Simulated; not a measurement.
```xyz
24
Lattice="4.0777 0.0000 0.0000 0.0000 4.0777 0.0000 0.0000 0.0000 35.5073" Properties=species:S:1:pos:R:3 pbc="T T T"
Zn     0.0000     0.0000    -0.0243
Se     2.0388     0.0000     1.3953
Zn     2.0388     2.0388     2.8154
Se     0.0000     2.0388     4.2380
Zn     0.0000     0.0000     5.6612
Se     2.0388     0.0000     7.0836
Zn     2.0388     2.0388     8.5072
Se     0.0000     2.0388     9.9295
Zn     0.0000     0.0000    11.3535
Se     2.0388     0.0000    12.7760
Zn     2.0388     2.0388    14.2018
Se     0.0000     2.0388    15.6127
Cd     0.0000     0.0000    17.3083
S      2.0388     0.0000    18.8463
Cd     2.0388     2.0388    20.3855
S      0.0000     2.0388    21.9212
Cd     0.0000     0.0000    23.4584
S      2.0388     0.0000    24.9942
Cd     2.0388     2.0388    26.5312
S      0.0000     2.0388    28.0671
Cd     0.0000     0.0000    29.6039
S      2.0388     0.0000    31.1398
Cd     2.0388     2.0388    32.6762
S      0.0000     2.0388    34.2214
```

Methods: PBE (plane waves to 420 eV, PAW); r2SCAN (plane waves to 500 eV, PAW); HSE06 (plane waves to 420 eV, PAW). Geometries and values that name no level are of the first. No spin–orbit coupling; PBE gaps are too small against experiment. Its k-point mesh 6×6×1, Fermi–Dirac width 0.01 eV. HSE06 ran on meshes of its own (4×4×1, 5×5×4, 5×5×3); its edges and gaps are taken over the mesh and over extra points off it, mostly where PBE has its edges.

Question: This cell holds two materials in layers. Name them, and give its gap and band alignment.

Answer: A (001) superlattice of 6 double layers of ZnSe and 6 of CdS (both in the zinc blende type), in-plane lattice that of Ge; the cell holds Zn6Se6Cd6S6; its two interfaces are unlike, and offsets are their mean (CdS held in this type, which need not be the stable form). Offsets are the edge of CdS less that of ZnSe.
```
Item                                                                                    Result
-----------------------------------------------------------------------  ---------------------
strain of bulk ZnSe held on this lattice, in plane and along the normal  +0.59 %, then -0.68 %
strain of bulk CdS held on this lattice, in plane and along the normal   -2.68 %, then +3.72 %
PBE gap of the superlattice over the mesh and listed points off it                     0.86 eV
HSE06 gap of the superlattice over the mesh and listed points off it                   1.82 eV
r2SCAN gap of the superlattice over the mesh and listed points off it                  1.30 eV
valence offset, CdS less ZnSe (PBE)                                                   -0.36 eV
conduction offset, CdS less ZnSe (PBE)                                                -0.46 eV
alignment (PBE)                                                            type II (staggered)
valence offset, CdS less ZnSe (HSE06 edges on the PBE line-up)                        -0.38 eV
conduction offset, CdS less ZnSe (HSE06 edges on the PBE line-up)                     -0.57 eV
alignment (HSE06 edges on the PBE line-up)                                 type II (staggered)
valence offset with the HSE06 line-up                                                 -0.45 eV
conduction offset with the HSE06 line-up                                              -0.64 eV
valence offset (r2SCAN)                                                               -0.39 eV
conduction offset (r2SCAN)                                                            -0.61 eV
alignment (r2SCAN)                                                         type II (staggered)
```
